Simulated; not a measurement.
C: pressure series

Take C in the graphite type structure (space group P6_3/mmc, No. 194; a = 2.465 Å, c = 6.729 Å; layered, stacked along the Cartesian z axis) as the base.

Cell and atoms are relaxed at each pressure.

Method: PBE-D3(BJ) (plane waves to 420 eV, PAW, without spin-orbit coupling), earlier PAW set.

| change | c/a ratio | shortest interatomic distance |
|---|---|---|
| base | 2.730 | 1.423 Å |
| pressure −1 GPa | 2.833 | 1.424 Å |
| pressure 0.3 GPa | 2.709 | 1.423 Å |
| pressure 0.7 GPa | 2.682 | 1.422 Å |
| pressure 1.5 GPa | 2.638 | 1.421 Å |
| pressure 3 GPa | 2.575 | 1.420 Å |
| pressure 5 GPa | 2.513 | 1.418 Å |
| pressure 7.5 GPa | ___ | ___ |
| pressure 10 GPa | 2.407 | 1.414 Å |

Q: What belongs in the blanks?

A: 
- pressure 7.5 GPa, c/a ratio: 2.454
- pressure 7.5 GPa, shortest interatomic distance: 1.416 Å

All cases use a Γ-centred 15×15×5 k-mesh. Load acts through the strain it causes; cell and atoms are relaxed under it. Stability against distortions was not tested. Competing high-pressure phases were not computed.

The program is a code for electronic structure.
